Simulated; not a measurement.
## A self-consistent single point of MnPd3 (I4/mmm, 8 atoms in the cell) with the unnamed code

Method of the run: PBEsol, default PAW files made with PBE (plane waves; the unnamed code).

The input file:

Unnamed-code input:
```yaml
# MnPd3
crystal:
  lattice:
    - [-1.956500, 1.956500, 7.748000]
    - [1.956500, -1.956500, 7.748000]
    - [1.956500, 1.956500, -7.748000]
  atoms:
    - { symbol: Pd, position: [0.750000, 0.250000, 0.500000] }
    - { symbol: Pd, position: [0.250000, 0.750000, 0.500000] }
    - { symbol: Pd, position: [0.500000, 0.000000, 0.500000] }
    - { symbol: Pd, position: [0.000000, 0.500000, 0.500000] }
    - { symbol: Pd, position: [0.374500, 0.374500, 0.000000] }
    - { symbol: Pd, position: [0.625500, 0.625500, 0.000000] }
    - { symbol: Mn, position: [0.124650, 0.124650, 0.000000], spin: 4.0 }
    - { symbol: Mn, position: [0.875350, 0.875350, 0.000000], spin: 4.0 }
basis:
  ecutwfc: 420.0
kpoints:
  mp_grid: { grid: [8, 8, 8] }
hamiltonian:
  xc: pbesol
  pseudopotentials: { kind: paw }
magnetization:
  spin_polarized: true
scf:
  occupations: { method: cold, width: 0.272 }
output:
  forces: true
  eigenvalues: true
  stress: true
```

Output, abridged:

```
WARN dft: RAYON_NUM_THREADS=1 ignored (pool sized by the plan → 1); use --threads N
basis.fft_grid_basis auto: the FFT boxes are laid along the combinations [[1, 0, 1], [0, 1, 1], [0, 0, 1]] of the cell's own vectors, 3.913, 3.913 and 8.227 Å …
Pseudopotentials: kind: paw
Pseudopotential: Pd, paw, valence charge 18
Pseudopotential: Mn, paw, valence charge 15
Crystal: 8 atoms, lattice volume = 118.634 Å³
Basis set: ecut = 420 eV, 2349 PW (Γ), FFT grids on a1+a3, a2+a3, a3, exchange–correlation on 54×54×120 points (8 copies of the dense FFT grid, shifted against one another)
Bands: 88, of which v1, the nominal top of the filled ones, is band 69 counted from 1 (68 counted from 0)
Symmetry: 16 space group operations
Space group: I4/mmm (ITA 139), of the structure as read, at distance tolerance 4.9e-5 Å
Magnetic group: BNS 139.531 (UNI 1191), of the structure as read, at distance tolerance 4.9e-5 Å
k-points: 59 of 512
PAW frozen core: Pd, regenerated for the run's functional, and the local potential with it
PAW frozen core: Mn, regenerated for the run's functional, and the local potential with it
Initial density: superposition of atomic densities (chi_scale 0.1, normalization cell, long waves kept (reshape's long-wave potential 0.00 eV rms))
Starting moments: Σ|m| = 8 μB on 2 of 8 sites
Initial wavefunctions: pseudopotential atomic-orbital guess
Eigensolver: davidson
Functional: x = pbesol(κ = 0.804, μ = 0.12345679012345678), c = pbesol(β = 0.046)
SCF iter   1: F=—  HF=-49195.237111 eV  |F-HF|=—  |Δ(HF+E_count)|=         —  Δρ=1.88e-1 (↑1.32e-1 ↓1.88e-1)  dr2=1.71e2  dr2_m=1.58e0  M=6.608 μB ∫|m|=6.820 μB  β_m=0.30  ethr=3.10e-3  ⟨swp⟩=5.3  Hψ=33589  notcnv=0  defer=5
Mixer restart at iter 1: flushing history
all-band conjugate gradients solve this SCF's bands
preconditioner: auto → Kerker (q_TF=auto, 2.798 Å⁻¹)
spin=Collinear: Kerker preconditioning applied to the charge; magnetization (m = ρ↑ − ρ↓) channel mixes plain (no charge-response kernel on spin).
SCF iter   2: F=—  HF=-49183.423942 eV  |F-HF|=—  |Δ(HF+E_count)|=    1.18e1  Δρ=6.81e-2 (↑5.18e-2 ↓6.81e-2)  dr2=2.78e1  dr2_m=1.00e-1  M=7.817 μB ∫|m|=8.098 μB  β_m=0.38  ethr=3.10e-3  ⟨swp⟩=3.0  Hψ=21586  notcnv=0  defer=782
   [... lines left out ...]
SCF iter  19: F=—  HF=-49178.619868 eV  |F-HF|=—  |Δ(HF+E_count)|=   9.96e-7  S|Δr|=    0.00e0  Δρ=3.54e-5 (↑3.54e-5 ↓1.99e-5)  dr2=3.31e-6  dr2_m=2.62e-7  M=9.393 μB ∫|m|=9.615 μB  β_m=0.66  ethr=2.73e-9  ⟨swp⟩=2.0  Hψ=16688  notcnv=0  defer=1034
iter 20 met the thresholds in force, and the SCF goes on: an eigenvalue changes by 0.55 meV, over its tolerance of 0.50 meV (output.eigenvalues, Limitations)
SCF iter  20: F=-49178.619868 eV  HF=-49178.619868 eV  |F-HF|=9.52e-9  |Δ(HF+E_count)|=   4.24e-7  S|Δr|=    0.00e0  Δρ=4.58e-6 (↑4.03e-6 ↓4.58e-6)  dr2=5.23e-8  dr2_m=5.20e-9  M=9.393 μB ∫|m|=9.616 μB  β_m=0.83  ethr=7.25e-11  ⟨swp⟩=9.6  Hψ=50571  notcnv=0
SCF iter  21: F=-49178.619868 eV  HF=-49178.619868 eV  |F-HF|=2.01e-8  |Δ(HF+E_count)|=   1.85e-8  S|Δr|=    0.00e0  Δρ=3.26e-6 (↑3.26e-6 ↓1.96e-6)  dr2=2.47e-8  dr2_m=1.40e-9  M=9.393 μB ∫|m|=9.616 μB  ethr=3.79e-11  ⟨swp⟩=1.4  Hψ=28132  notcnv=0
SCF 1 converged in 21 iterations: F = -49178.619868 eV  dr2 = 2.47e-8
WARN: an SCF from antiferromagnetic starting moments (0.00, 0.00, 0.00, 0.00, 0.00, 0.00, -4.00, 4.00 Bohr magnetons, atom by atom) was not made, by what the …
Stability not checked (fill_not_monotonic)
SCF converged after 21 iterations
an eigenvalue changed by more than its tolerance at an iteration that met the thresholds in force, so the SCF went on 1 time …
Magnetization: 9.3935 μB (73.6967 up, 64.3033 down)
Absolute magnetization: 9.6164 μB (∫|ρ↑−ρ↓|, with the PAW one-centre terms)
Spin contamination: 0.4239 ħ² per cell (⟨S²⟩ above its minimum at these occupations)
Per-site moments (μB) at R_I (Å): [(0.21644808503204027, 1.1334300211105517), (0.21644808503203988, 1.1334300211105517), (0.19084520722819476, 1.1341034404232635), (0.19084520722819545, 1.1341034404232635), (0.2092773796621201, 1.1334300211105517), [...]
Free energy (F): -49178.619868 eV
Harris-Foulkes:  -49178.619868 eV  (|F-HF|=2.01e-8)
Internal energy: -49178.725752 eV  (E = F + TS)
E sigma→0 (E₀):  -49178.655163 eV
Entropy (-TS):   0.105884 eV (13.236 meV/atom)
Fermi energy:    18.252824 eV
   [... lines left out ...]
Step filling:    the computed levels leave a gap of 0.0036 eV = 0.0 smearing widths
   [... lines left out ...]
  max |Σ_I F_I| component: 2.78e-17 eV/Å
--- Stress (GPa, compression-positive) ---
       -5.051264       0.000000       0.000000
        0.000000      -5.051264       0.000000
        0.000000       0.000000      -4.982194
  P = ⅓ Tr σ = -5.0282 GPa (-50.282 kbar)
  The stress holds the Pulay correction. Without it, at fixed plane waves, as pw.x and ABINIT print it: P = -5.0756 GPa
--- Band table (eV; the first three rows and the last of 118) ---
  k-point 0 ↑: bands = ["-65.8738", "-65.8448", "-65.8311", "-65.8236", "-65.8069", "-65.8025", "-62.3979", "-62.3978", "-31.7448", "-31.7275", "-31.7275", "-31.7078", "-31.7078", "-31.6107", "-31.5889", "-31.5772", "-31.5772", "-31.5702", [...]
  k-point 1 ↑: bands = ["-65.8704", "-65.8421", "-65.8336", "-65.8235", "-65.8078", "-65.8049", "-62.3979", "-62.3978", "-31.7417", "-31.7192", "-31.7083", "-31.7039", "-31.6899", "-31.6282", "-31.6067", "-31.6036", "-31.5845", "-31.5752", [...]
  k-point 2 ↑: bands = ["-65.8619", "-65.8396", "-65.8356", "-65.8234", "-65.8109", "-65.8106", "-62.3979", "-62.3979", "-31.7458", "-31.7215", "-31.6988", "-31.6831", "-31.6726", "-31.6656", "-31.6535", "-31.6178", "-31.5788", "-31.5754", [...]
  k-point 58 ↓: bands = ["-65.6859", "-65.6777", "-65.6432", "-65.6350", "-65.6341", "-65.6340", "-58.1442", "-58.1442", "-31.5497", "-31.5497", "-31.5188", "-31.5057", "-31.4977", "-31.4977", "-31.4120", "-31.4120", "-31.3974", "-31.3810", [...]
```

The run converged in 21 iterations.

The starting cell comes from a database of published, mostly measured structures (it also holds non-ambient and calculated ones), without a prior relaxation at this level. The magnetic order is the one reached from the typed start; others were not searched systematically. The program warned that, by what it read of turns of the moments, another magnetic order lies lower. With a pressure of about -5 GPa the cell is away from its equilibrium volume at this level. The unnamed code's pressure includes its estimate of the finite-basis (Pulay) stress.

Cost on one core of a shared machine: roughly 2 min.
